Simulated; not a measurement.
CdS under load (space group P6_3mc), r2SCAN with spin-orbit coupling, rigid bands. Condition of this run: biaxial stress in the c plane of 0.8 GPa (compression positive) (the target of the relaxation). Band gap 1.67 eV, N_c = 1.75e18 cm⁻³ and N_v = 4.17e19 cm⁻³ at 300 K, conductivity masses along y (a = (4.09, 0.00, 0.00) Å; b = (-2.04, 3.54, 0.00) Å; c = (0.00, 0.00, 6.76) Å) of 0.180 mₑ (electrons) and 1.05 mₑ (holes). Take k_BT = 0.02585 eV.

Problem. A film of it is 8 nm thick, with its normal along the direction named. Estimate the confinement energies in an infinite well.

Solution. ħ²π²/(2m t²) = 0.376 eV·nm²/(m/mₑ × t²) gives 32.6 meV for electrons and 5.60 meV for holes, so the gap would widen to about 1.71 eV. Finite barriers and nonparabolic bands lower this, and with several valleys or bands the heaviest mass along the normal sets the lowest level, not this average.

Problem. What thermal injection velocity √(2k_BT/πm) limits a ballistic channel along the direction named?

Solution. 1.27e7 cm/s for electrons and 5.25e6 cm/s for holes, a ratio of √(m_h/m_e) = 2.42, for dilute carriers.

Problem. Find the intrinsic carrier density and the intrinsic Fermi level.

Solution. n_i = √(N_c N_v) exp(−E_g/2k_BT) = 8.54e18 × exp(−32.30) = 8.0e4 cm⁻³. The level lies (k_BT/2) ln(N_v/N_c) = 41 meV from mid-gap (positive towards the conduction band). Each 0.1 eV added to the gap lowers n_i by a factor of 6.9.

Rigid bands with the computed gap; masses take one relaxation time for all states. Geometry: cell and atoms relaxed with PBEsol.
